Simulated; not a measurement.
Related cells compared by their density of states at the Fermi level.

Cell A: TaRu (CsCl type, Pm-3m), 2 atoms in the cell; this is a cell whose start was taken from, or built on, an entry of a structure database, and that this text hasn't matched to a measured one; spin state with PBE: run without spin, k-point mesh 16×16×16 on the run's own vectors.
```xyz
2
Lattice="3.1747 0.0000 0.0000 0.0000 3.1747 0.0000 0.0000 0.0000 3.1747" Properties=species:S:1:pos:R:3 pbc="T T T"
Ta     1.5873     1.5873     1.5873
Ru     0.0000     0.0000     0.0000
```

Cell B: TaRu (P4/mmm), 2 atoms in the cell; this is a cell whose start was taken from, or built on, an entry of a structure database, and that this text hasn't matched to a measured one; spin state with PBE: run without spin, k-point mesh 16×16×14 on the run's own vectors.
```xyz
2
Lattice="3.0574 0.0000 0.0000 0.0000 3.0574 0.0000 0.0000 0.0000 3.4225" Properties=species:S:1:pos:R:3 pbc="T T T"
Ta     1.5287     1.5287     1.7112
Ru     0.0000     0.0000     0.0000
```

Plane-wave PAW calculations with the program, its PAW set soft_1, cutoff 500 eV. The structures are at rest with PBE; other levels are single points on them. Neutral cells; Fermi-Dirac smearing of at most 0.10 eV in the solids, energies taken to zero width. The lattices are those relaxed with PBE, so at other levels the solids can be strained. Spin-orbit coupling is left out. A dispersion term ran beside these levels; it doesn't touch the electrons. Both spins, broadened by a Gaussian of 0.2 eV on the run's mesh.

Q: Give the density of states at the Fermi level (states/eV per atom) at the level r2SCAN, cell by cell.

A: 
```
system  r2SCAN
------  ------
A          1.4
B         0.91
```

With r2SCAN the value of A exceeds that of B by 0.49 states/eV per atom.
